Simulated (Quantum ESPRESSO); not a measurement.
**Short convergence ladders for LiI (I4mm, 2 atoms in the cell)**

```
CELL_PARAMETERS angstrom
      0.00000     3.02505     3.02505
      3.02505     0.00000     3.02505
      3.02505     3.02505     0.00000
ATOMIC_POSITIONS crystal
  Li 0.00826 0.00826 0.99174
  I  0.50000 0.50000 0.50000
```

Base method: PBE, SSSP 1.1.2 precision (PBE) pseudopotentials (plane waves; Quantum ESPRESSO 7.5).

Base settings: ecutwfc = 50 Ry; ecutrho = 400 Ry; occupations = smearing; smearing = fermi-dirac; degauss = 0.0036749 Ry; potentials = {Li: li_pbe_v1.4.uspp.F.UPF, I: I.pbe-n-kjpaw_psl.0.2.UPF}; K_POINTS = automatic 3 3 3 0 0 0; conv_thr = 1e-10 Ry; mixing_beta = 0.7.

The count of work is k-points × plane waves × bands × iterations; it is no time. Core times come from one kind of shared machine, to one figure; runs under 30 s give none.

**The cutoff for other potential files**

Level: DFT, PBE, plane waves, PSlibrary ultrasoft (PBE) pseudopotentials.

In this ladder: pseudopotentials = {Li: Li.pbe-s-rrkjus_psl.1.0.0.UPF, I: I.pbe-n-rrkjus_psl.1.0.0.UPF}. Moved along: ecutrho.

The second cell is the first with its lattice scaled by 0.98.

The mesh stays at the base's, so the ladder's end is converged at best in this setting alone.

Only quantities that move along the ladder and can be compared are tabulated; the gap is left out on so coarse a mesh.

| ecutwfc | free energy less the last step's (meV/atom) | energy of the compressed cell less the first (meV/atom) | pressure (GPa) | count of work / last | core time / last (rough) |
|---|---|---|---|---|---|
| 52 Ry | 20.31 | 13.67 | 0.10 | 0.096 | – |
| 63 Ry | 7.82 | 13.01 | 0.48 | 0.14 | – |
| 80 Ry | 3.79 | 12.72 | 0.49 | 0.21 | – |
| 98 Ry | 1.09 | 12.58 | 0.51 | 0.28 | – |
| 115 Ry | 0.43 | 12.57 | 0.53 | 0.35 | 0.3 |
| 138 Ry | 0.32 | 12.57 | 0.54 | 0.46 | – |
| 172 Ry | 0.10 | 12.58 | 0.53 | 0.64 | 0.8 |
| 230 Ry | 0.00 | 12.58 | 0.54 | 1.0 | 1 |

Coarsest ecutwfc that holds the free energy within 2 meV/atom of the last step, with all finer ones: 98 Ry, at 0.28 of the last step's count of work; the step before is off by 3.8 meV/atom.

Coarsest ecutwfc that holds the energy of the compressed cell less the first within 1 meV/atom of the last step, with all finer ones: 63 Ry, at 0.14 of the last step's count of work; the step before is off by 1.1 meV/atom.

Coarsest ecutwfc that holds the pressure within 0.2 GPa of the last step, with all finer ones: 63 Ry, at 0.14 of the last step's count of work; the step before is off by 0.44 GPa.

The energy difference between the two cells stays within 1 meV/atom of the last step's from 63 Ry on, the total only from 115 Ry on: much of the error is common to both cells and cancels.

**The relaxed cell against the cutoff**

On LiI (Fm-3m, 2 atoms in the cell): atoms on their sites.

In this ladder: calculation = vc-relax; tprnfor = default; tstress = default. Moved along: ecutrho.

The mesh stays at the base's, so the ladder's end is converged at best in this setting alone.

Only quantities that move along the ladder and can be compared are tabulated; the gap is left out on so coarse a mesh.

| ecutwfc | relaxed volume (Å³/atom) | relaxation steps | core time / last (rough) |
|---|---|---|---|
| 25 Ry | 26.435 | 4 | – |
| 30 Ry | 27.766 | 4 | – |
| 35 Ry | 28.266 | 5 | – |
| 42 Ry | 28.380 | 5 | – |
| 50 Ry | 28.361 | 5 | 0.4 |
| 60 Ry | 28.379 | 5 | 0.4 |
| 75 Ry | 28.384 | 5 | 0.7 |
| 100 Ry | 28.393 | 5 | 1 |

Coarsest ecutwfc that holds the relaxed volume within 0.057 Å³/atom of the last step, with all finer ones: 42 Ry; the step before is off by 0.13 Å³/atom.

At the lowest cutoff the cell relaxes to a volume 6.9 % smaller than at the highest.

On the base run: the starting cell has typed, rounded lattice constants, without a prior relaxation at this level. Its lattice was rescaled by up to half a per cent. One atom was moved a little off its site on purpose.
